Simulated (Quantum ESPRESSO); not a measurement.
Input and output of a self-consistent single point for a (001) slab of Na (cut from a parent of space group no. 229; 4 atoms in the cell) (Quantum ESPRESSO).

Method of the run: PBE, GBRV 1.5 ultrasoft (PBE) pseudopotentials (plane waves; Quantum ESPRESSO).

The change in words: vacuum of 6 angstrom (first run: 10 Å). Reference geometry:
```yaml
crystal:
  lattice:
    - [4.29432, 0.00000, 0.00000]
    - [0.00000, 4.29432, 0.00000]
    - [0.00000, 0.00000, 16.31210]
  atoms:
    - { symbol: Na, position: [0.00000, 0.00000, 0.43550] }
    - { symbol: Na, position: [0.50000, 0.50000, 0.30652] }
    - { symbol: Na, position: [0.00000, 0.00000, 0.69348] }
    - { symbol: Na, position: [0.50000, 0.50000, 0.56449] }
```

Reference input (self-consistent single point, DFT, PBE, plane waves, GBRV 1.5 ultrasoft (PBE) pseudopotentials): ecutwfc = 40 Ry; ecutrho = 200 Ry; occupations = smearing; smearing = fermi-dirac; degauss = 0.0099958 Ry; mixing_mode = local-TF; potentials = {Na: na_pbe_v1.5.uspp.F.UPF}; K_POINTS = automatic 6 6 1 0 0 0; conv_thr = 1e-09 Ry; mixing_beta = 0.4. This run's input differs from it in these lines:

```diff
@@ -28,8 +28,8 @@
    0.000000000     8.115079243     0.000000000
-   0.000000000     0.000000000    30.825401518
+   0.000000000     0.000000000    23.266493240
 ATOMIC_POSITIONS {crystal}
-Na    0.000000000    0.000000000    0.435505000
-Na    0.500000000    0.500000000    0.306521000
-Na    0.000000000    0.000000000    0.693479000
-Na    0.500000000    0.500000000    0.564495000
+Na    0.000000000    0.000000000    0.414552000
+Na    0.500000000    0.500000000    0.243663000
+Na    0.000000000    0.000000000    0.756337000
+Na    0.500000000    0.500000000    0.585448000
 K_POINTS {automatic}
```

The program printed (abridged):

```
     Self-consistent Calculation

     iteration #  1     ecut=    40.00 Ry     beta= 0.40

     Threshold (ethr) on eigenvalues was too large:
     Diagonalizing with lowered threshold

     total energy              =    -381.35914414 Ry
     estimated scf accuracy    <       0.07889706 Ry

     iteration #  2     ecut=    40.00 Ry     beta= 0.40

     total energy              =    -381.34682321 Ry
     estimated scf accuracy    <       0.04505675 Ry

     iteration #  3     ecut=    40.00 Ry     beta= 0.40

     total energy              =    -381.35290849 Ry
     estimated scf accuracy    <       0.00095844 Ry

   [... 8 blocks of this kind left out ...]

     iteration # 12     ecut=    40.00 Ry     beta= 0.40

     total energy              =    -381.35305678 Ry
     estimated scf accuracy    <       0.00000001 Ry

     iteration # 13     ecut=    40.00 Ry     beta= 0.40
     End of self-consistent calculation

     the Fermi energy is     0.1503 ev

!    total energy              =    -381.35305678 Ry
     estimated scf accuracy    <          5.5E-10 Ry
     smearing contrib. (-TS)   =      -0.00952248 Ry
     internal energy E=F+TS    =    -381.34353430 Ry

     convergence has been achieved in  13 iterations

     Forces acting on atoms (cartesian axes, Ry/au):

     atom    1 type  1   force =     0.00000000    0.00000000    0.00131490
     atom    2 type  1   force =     0.00000000    0.00000000   -0.00149966
     atom    3 type  1   force =     0.00000000    0.00000000    0.00149966
     atom    4 type  1   force =     0.00000000    0.00000000   -0.00131490

     Total force =     0.002821     Total SCF correction =     0.000096

          total   stress  (Ry/bohr**3)                   (kbar)     P=       -5.38
  -0.00004826   0.00000000   0.00000000           -7.10        0.00        0.00
   0.00000000  -0.00004826   0.00000000            0.00       -7.10        0.00
   0.00000000   0.00000000  -0.00001313            0.00        0.00       -1.93

   JOB DONE.
```

The run converged in 13 iterations. Against the reference run the free energy falls by 12.8 meV/atom and the largest force goes from 0.023 to 0.039 eV/Å. The full log also holds: “c_bands:  1 eigenvalues not converged”.

The starting cell comes from a database of computed structures (which also holds hypothetical and non-ambient phases and stackings), without a prior relaxation at this level. The slab is cut from that crystal, and its faces are unrelaxed. Its lattice was rescaled in the plane by a random factor within 2.5 % of one.
